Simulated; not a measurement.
# The (110) surface of silicon, Ge on the surface atoms and those under them, no caps (bottom of the slab: built like the top, H on every dangling bond, free)

Method: PBE (plane waves to 420 eV, PAW).

Slab: 18 atoms, 14.7 Å thick at the start with caps and adatoms; k 7x5x1, smearing 0.025 eV, dipole-corrected; 4 atoms held, the rest relaxed; start symmetry kept, larger cells not searched; no spin (no spin-polarised run to compare, though such a face may carry moments), no spin-orbit, no U. The slab shows no gap on its mesh. It is one candidate, not shown to be the stable structure of the face.

| Property | Value |
|---|---|
| work function of the top face | 4.98 eV |
| energy released by relaxation | 0.38 eV |
| cost | roughly 7 core-minutes |
